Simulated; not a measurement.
H interstitial started on As in zinc-blende BAs: one set of geometries, relaxed with PBE, evaluated (PAW, plane waves to 420 eV, 500 eV under r2SCAN) with PBE, r2SCAN.

Details: 64-site cell; 2×2×2 shifted k-points; start: bound to As, open side; in all three charge states H relaxed to a site between a B and an As atom, nearer to B (neutral: B–H 1.21 Å, As–H 1.75 Å); charged states image-corrected; energies good to tenths of an eV; flagged in the runs: a doubtful potential alignment, a strain field that reaches the edge of the cell.

| quantity | PBE | r2SCAN |
|---|---|---|
| host gap (eV) | 1.20 | ___ |
| ε(+1/0) above the VBM (eV) | 0.35 | ___ |
| ε(0/−1) above the VBM (eV) | 1.05 | ___ |
| neutral formation energy against H2 molecule in a box (eV) | 2.25 | ___ |
| largest moment on one atom at charge 0 (μB) | 0.08 | ___ |

Problem. Given the lower rungs, what does r2SCAN give?

Solution. 
- host gap (eV), r2SCAN: 1.39
- ε(+1/0) above the VBM (eV), r2SCAN: 0.37
- ε(0/−1) above the VBM (eV), r2SCAN: 1.24
- neutral formation energy against H2 molecule in a box (eV), r2SCAN: 2.26
- largest moment on one atom at charge 0 (μB), r2SCAN: 0.09

The program is a first-principles code.
